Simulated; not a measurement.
Output of an unnamed-code run (abridged):

```
WARN dft: RAYON_NUM_THREADS=1 ignored (pool sized by the plan → 1); use --threads N
basis.fft_grid_basis auto: the FFT boxes are laid along the combinations [[1, 0, 1], [0, 1, 1], [0, 0, 1]] of the cell's own vectors, 3.824, 3.824 and 7.223 Å …
Pseudopotentials: kind: paw
Pseudopotential: Cr, paw, valence charge 14
Pseudopotential: Sr, paw, valence charge 10
Pseudopotential: O, paw, valence charge 6
Crystal: 7 atoms, lattice volume = 97.937 Å³
Basis set: ecut = 420 eV, 1883 PW (Γ), FFT grids on a1+a3, a2+a3, a3, exchange–correlation on 54×54×100 points (8 copies of the dense FFT grid, shifted against one another)
Bands: 38, of which v1, the nominal top of the filled ones, is band 29 counted from 1 (28 counted from 0)
Symmetry: 16 space group operations
Space group: I4/mmm (ITA 139), of the structure as read, at distance tolerance 4.6e-5 Å
Magnetic group: BNS 139.531 (UNI 1191), of the structure as read, at distance tolerance 4.6e-5 Å
k-points: 59 of 512
PAW frozen core: Cr, regenerated for the run's functional, and the local potential with it
PAW frozen core: Sr, regenerated for the run's functional, and the local potential with it
PAW frozen core: O, regenerated for the run's functional, and the local potential with it
Initial density: superposition of atomic densities (chi_scale 0.1, normalization cell, long waves kept (reshape's long-wave potential 0.05 eV rms))
Starting moments: Σ|m| = 3 μB on 1 of 7 sites
Initial wavefunctions: pseudopotential atomic-orbital guess
Eigensolver: davidson
Functional: x = pbesol(κ = 0.804, μ = 0.12345679012345678), c = pbesol(β = 0.046)
SCF iter   1: F=—  HF=-12585.901871 eV  |F-HF|=—  |Δ(HF+E_count)|=         —  Δρ=6.46e-2 (↑6.46e-2 ↓3.57e-2)  dr2=1.14e1  dr2_m=5.16e-1  M=1.937 μB ∫|m|=2.162 μB  β_m=0.30  ethr=3.10e-3  ⟨swp⟩=8.5  Hψ=22544  notcnv=0
Mixer restart at iter 1: flushing history
all-band conjugate gradients solve this SCF's bands
preconditioner: auto → Kerker (q_TF=auto, 2.500 Å⁻¹)
spin=Collinear: Kerker preconditioning applied to the charge; magnetization (m = ρ↑ − ρ↓) channel mixes plain (no charge-response kernel on spin).
SCF iter   2: F=—  HF=-12584.714878 eV  |F-HF|=—  |Δ(HF+E_count)|=    1.19e0  Δρ=3.75e-2 (↑3.75e-2 ↓2.19e-2)  dr2=5.75e0  dr2_m=1.73e-1  M=1.981 μB ∫|m|=2.203 μB  β_m=0.52  ethr=3.10e-3  ⟨swp⟩=2.7  Hψ=9725  notcnv=0  defer=271
   [... lines left out ...]
SCF iter  22: F=-12583.219858 eV  HF=-12583.219858 eV  |F-HF|=7.62e-7  |Δ(HF+E_count)|=   1.59e-6  S|Δr|=    0.00e0  Δρ=1.40e-5 (↑1.40e-5 ↓1.40e-5)  dr2=1.60e-6  dr2_m=4.84e-8  M=1.972 μB ∫|m|=2.317 μB  β_m=0.78  ethr=2.87e-8  ⟨swp⟩=2.9  Hψ=6800  [...]
SCF iter  23: F=-12583.219858 eV  HF=-12583.219858 eV  |F-HF|=3.38e-7  |Δ(HF+E_count)|=   5.96e-8  S|Δr|=    0.00e0  Δρ=7.85e-6 (↑7.85e-6 ↓7.42e-6)  dr2=4.97e-7  dr2_m=3.50e-9  M=1.972 μB ∫|m|=2.317 μB  β_m=0.89  ethr=2.77e-9  ⟨swp⟩=2.5  Hψ=5771  [...]
SCF iter  24: F=-12583.219858 eV  HF=-12583.219858 eV  |F-HF|=2.35e-7  |Δ(HF+E_count)|=   1.95e-8  S|Δr|=    0.00e0  Δρ=7.74e-6 (↑7.74e-6 ↓6.03e-6)  dr2=2.46e-7  dr2_m=2.74e-9  M=1.972 μB ∫|m|=2.318 μB  β_m=0.74  ethr=8.57e-10  ⟨swp⟩=2.2  Hψ=5715  [...]
SCF iter  25: F=-12583.219858 eV  HF=-12583.219858 eV  |F-HF|=1.51e-8  |Δ(HF+E_count)|=   2.00e-8  S|Δr|=    0.00e0  Δρ=2.40e-6 (↑2.40e-6 ↓1.78e-6)  dr2=2.14e-8  dr2_m=9.36e-10  M=1.972 μB ∫|m|=2.318 μB  ethr=1.72e-10  ⟨swp⟩=12.5  Hψ=20860  notcnv=0
SCF 1 converged in 25 iterations: F = -12583.219858 eV  dr2 = 2.14e-8
Stability not checked (fill_not_monotonic)
SCF converged after 25 iterations
Magnetization: 1.9723 μB (29.9862 up, 28.0138 down)
Absolute magnetization: 2.3286 μB (∫|ρ↑−ρ↓|, with the PAW one-centre terms)
Spin contamination: 0.1042 ħ² per cell (⟨S²⟩ above its minimum at these occupations)
Per-site moments (μB) at R_I (Å): [(1.6642570739323912, 0.7886608125), (-0.0020573444220703834, 0.9855519741787502), (-0.002057344422070412, 0.98555197417875), (-0.00716789285499092, 0.7886608125), (-0.007167892854991492, 0.7886608125), [...]
Free energy (F): -12583.219858 eV
Harris-Foulkes:  -12583.219858 eV  (|F-HF|=1.51e-8)
Internal energy: -12583.219549 eV  (E = F + TS)
E sigma→0 (E₀):  -12583.219781 eV
Entropy (-TS):   -0.000310 eV (-0.044 meV/atom)
Fermi energy:    8.616979 eV
--- Per-component energies (eV) ---
  E_band       = -412.320485
  E_kinetic    = 1521.258691
  E_local      = -4661.475257  (includes V_loc(G=0)·N_el)
  E_nonlocal   = 678.060182
  E_hartree    = 1690.443778
  E_xc         = -772.442069
  E_vxc        = -873.385989  (∫ρ·V_xc dr)
  E_paw        = -7061.110289  (= ΣΔE_a)
  E_vpaw       = -457.678794  (= ΣTr[D̂ρ^β])
  E_aug_tail   = 0.010040  (compensation charges beyond the density's cutoff)
  E_ewald      = -3978.534471
  E_core_change = 0.569846  (= ΣΔE_core)
  E_smearing   = -0.000310  (= −TS)
  E_closure    = -0.000000  (closes the sum)
  Σ components = -12583.219858   (vs F -12583.219858, Δ=0.00e0)
--- Forces (eV/Å), atoms counted from 1 ---
  atom   1  Cr     0.00000000     0.00000000     0.00000000
  atom   2  Sr     0.00000000    -0.00000000    -1.49435661
   [... lines left out ...]
--- Stress (GPa, compression-positive) ---
       -9.835101      -0.000000       0.000000
       -0.000000      -9.835101      -0.000000
        0.000000      -0.000000     -15.124044
  P = ⅓ Tr σ = -11.5981 GPa (-115.981 kbar)
  The stress holds the Pulay correction. Without it, at fixed plane waves, as pw.x and ABINIT print it: P = -12.1530 GPa
--- Band table (eV; the first three rows and the last of 118) ---
  k-point 0 ↑: bands = ["-64.7133", "-36.2110", "-36.2110", "-35.9698", "-23.9272", "-23.8710", "-10.4335", "-9.2300", "-7.4297", "-6.8413", "-5.8958", "-5.8958", "-5.8756", "-5.8756", "-5.5691", "-5.0380", "3.9779", "3.9779", "4.4394", "5.5853", [...]
  k-point 1 ↑: bands = ["-64.7132", "-36.2128", "-36.2128", "-35.9696", "-23.9164", "-23.8660", "-10.3004", "-9.2572", "-7.5125", "-7.0365", "-5.9544", "-5.8636", "-5.8636", "-5.7713", "-5.3948", "-5.0662", "3.6104", "3.7990", "4.3145", "5.1865", [...]
  k-point 2 ↑: bands = ["-64.7131", "-36.2172", "-36.2171", "-35.9689", "-23.8910", "-23.8540", "-9.9574", "-9.3181", "-7.5475", "-7.2344", "-6.0930", "-5.8827", "-5.8390", "-5.7028", "-5.2284", "-5.1878", "2.8611", "3.1910", "3.8671", "4.1742", [...]
  k-point 58 ↓: bands = ["-62.5826", "-34.1909", "-34.1909", "-33.7536", "-23.9047", "-23.8985", "-10.4014", "-9.2065", "-7.5080", "-6.7630", "-5.9507", "-5.9507", "-5.8174", "-5.8174", "-5.4621", "-5.3294", "4.0556", "4.0556", "4.7582", "5.6238", [...]
```

The structure:

```xyz
7
Lattice="-1.9119 1.9119 6.6981 1.9119 -1.9119 6.6981 1.9119 1.9119 -6.6981" Properties=species:S:1:pos:R:3 pbc="T T T"
Cr     0.0000     0.0000     0.0000
Sr     0.0000     0.0000     4.8327
Sr     0.0000     0.0000     8.5635
O      0.0000     1.9119     0.0000
O      1.9119     0.0000     0.0000
O      0.0000     0.0000     2.4435
O      0.0000     0.0000    10.9528
```
Moments meant for the start (each program seeds them in its own way; μB, in the order of the atoms Cr Sr Sr O O O O): 3.0 0.0 0.0 0.0 0.0 0.0 0.0.

Question: Reconstruct the input of this run.

Answer: Other spellings and defaults could give the same log, and not every line can be read from it. The input that was run (DFT, PBEsol, plane waves, default PAW files made with PBE):

Unnamed-code input:
```yaml
# Sr2CrO4
crystal:
  lattice:
    - [-1.911905, 1.911905, 6.698113]
    - [1.911905, -1.911905, 6.698113]
    - [1.911905, 1.911905, -6.698113]
  atoms:
    - { symbol: Cr, position: [0.000000, 0.000000, 0.000000], spin: 3.0 }
    - { symbol: Sr, position: [0.360750, 0.360750, 0.000000] }
    - { symbol: Sr, position: [0.639250, 0.639250, 0.000000] }
    - { symbol: O, position: [0.500000, 0.000000, 0.500000] }
    - { symbol: O, position: [0.000000, 0.500000, 0.500000] }
    - { symbol: O, position: [0.182400, 0.182400, 0.000000] }
    - { symbol: O, position: [0.817600, 0.817600, 0.000000] }
basis:
  ecutwfc: 420.0 eV
kpoints:
  mp_grid:
    grid: [8, 8, 8]
hamiltonian:
  xc: pbesol
  pseudopotentials:
    kind: paw
magnetization:
  spin_polarized: true
scf:
  occupations:
    method: methfessel_paxton
    width: 0.2 eV
output:
  forces: true
  eigenvalues: true
  stress: true
```

The starting cell was generated: these elements placed on a structure prototype, without a prior relaxation; it need not be a known phase or ordering of this composition. With one magnetic atom in the cell only a parallel order is possible. With a pressure of about -12 GPa the cell is away from its equilibrium volume at this level. Forces in this geometry exceed 1 eV/Å. The unnamed code's pressure includes its estimate of the finite-basis (Pulay) stress. Without the estimate this run gives -12.15 GPa.

The unnamed code is an electronic-structure program.
